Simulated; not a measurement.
Start of a relaxation of Os 3C with twin stacking, 8 layers (in a parent form that need not be the stable one):

```yaml
crystal:
  lattice:
    - [2.72662, 0.00000, 0.00000]
    - [-1.36331, 2.36132, 0.00000]
    - [0.00000, 0.00000, 17.81019]
  atoms:
    - { symbol: Os, position: [0.00000, 0.00000, 0.00000] }
    - { symbol: Os, position: [0.33333, 0.66667, 0.12500] }
    - { symbol: Os, position: [0.66667, 0.33333, 0.25000] }
    - { symbol: Os, position: [0.00000, 0.00000, 0.37500] }
    - { symbol: Os, position: [0.33333, 0.66667, 0.50000] }
    - { symbol: Os, position: [0.00000, 0.00000, 0.62500] }
    - { symbol: Os, position: [0.66667, 0.33333, 0.75000] }
    - { symbol: Os, position: [0.33333, 0.66667, 0.87500] }
```

All values below come from PBE (plane waves to 420 eV, PAW). Spin–orbit coupling is left out. Its k-point mesh 21×21×3, Fermi–Dirac width 0.05 eV.

Held fixed: cell quantities a, b, gamma; free forces relaxed under 0.01 eV/Å.

Problem. What does it relax into, and how much energy is released?

Solution. The energy falls by 0.044 eV, and the end has space group P6_3/mmc, which the start had and the run cannot lower.

```yaml
crystal:
  lattice:
    - [2.72662, 0.00000, 0.00000]
    - [-1.36331, 2.36132, 0.00000]
    - [0.00000, 0.00000, 17.72825]
  atoms:
    - { symbol: Os, position: [0.00000, 0.00000, 0.00000] }
    - { symbol: Os, position: [0.33333, 0.66667, 0.12323] }
    - { symbol: Os, position: [0.66667, 0.33333, 0.25000] }
    - { symbol: Os, position: [0.00000, 0.00000, 0.37677] }
    - { symbol: Os, position: [0.33333, 0.66667, 0.50000] }
    - { symbol: Os, position: [0.00000, 0.00000, 0.62323] }
    - { symbol: Os, position: [0.66667, 0.33333, 0.75000] }
    - { symbol: Os, position: [0.33333, 0.66667, 0.87677] }
```
